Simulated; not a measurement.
InPd with two functionals, 6 layers

Take InPd in the CsCl type structure (space group Pm-3m, No. 221; a = 3.305 Å) as the base. Axes: x, y, z lie along the cube axes.

(Cell as relaxed with PBE.)

Levels (PAW): PBE (420 eV, no spin-orbit coupling); PBEsol (420 eV, no spin-orbit coupling).

Each level relaxes its own structure.

```csv
base,PBE,PBEsol
volume per atom,18.05 Å³,17.12 Å³
lattice parameter a,6.246 bohr,6.136 bohr
band gap,zero,zero
```

Modification: a free-standing slab of 6 layers (12 atoms, 2 a layer) is cut normal to [110], with 15 Å of vacuum and the in-plane cell held at bulk.

```csv
quantity,PBE,PBEsol
excess energy per area of both faces (slab less bulk energy over the cell's area: twice a surface energy) (uncertain by up to 0.1 J/m²),1.4 J/m²,?
shortest interatomic distance,5.202 bohr,?
band gap,zero,?
```

What does PBEsol give?


- excess energy per area of both faces (slab less bulk energy over the cell's area: twice a surface energy) (uncertain by up to 0.1 J/m²), PBEsol: 1.9 J/m²
- shortest interatomic distance, PBEsol: 5.108 bohr
- band gap, PBEsol: zero

PBE's excess energy per area of both faces lies 0.5 J/m² below PBEsol's; PBE's shortest interatomic distance lies 0.094 bohr above PBEsol's (1.8 %); the two agree on the band gap. Neither level is exact; PBEsol is the comparison here, not a measurement.

Slab and bulk use different k-meshes, which limits the precision of the excess energy. No phonon test of stability was made. The final runs are not spin-polarised.
